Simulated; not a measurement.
## CaTiO3, pressure series

Take CaTiO3 in the cubic perovskite structure (space group Pm-3m, No. 221; a = 3.8522 Å; a model cell) as the base.

Cell and atoms are relaxed at each pressure.

Computed with r2SCAN (plane waves to 500 eV, PAW, no spin-orbit coupling).

| pressure (GPa) | volume per atom (Å³/atom) |
|---|---|
| -2 | 11.554 |
| -1 | 11.492 |
| 0 | 11.433 |
| 3 | 11.263 |
| 15 | 10.693 |
| 30 | 10.145 |
| 50 | 9.582 |
| 75 | ? |
| 100 | 8.616 |

Q: Fit the third-order Birch–Murnaghan form P(V) = (3B₀/2)[(V₀/V)^(7/3) − (V₀/V)^(5/3)]·[1 + (3/4)(B₀′ − 4)((V₀/V)^(2/3) − 1)] (squares taken in P) to the rows shown and predict the withheld row.

A: Least squares on the printed values gives V₀ = 11.432 Å³/atom, B₀ = 196 GPa, B₀′ = 4.2; this predicts 9.041 Å³/atom, and the run gives 9.042 Å³/atom, in agreement.

Load acts through the strain it causes; cell and atoms are relaxed under it. No phonon test of stability was made. Competing high-pressure phases were not computed. The final runs are not spin-polarised. Many cubic perovskites are stable only at high temperature; tilts and polar distortions were not tested.

The program is an electronic-structure code.
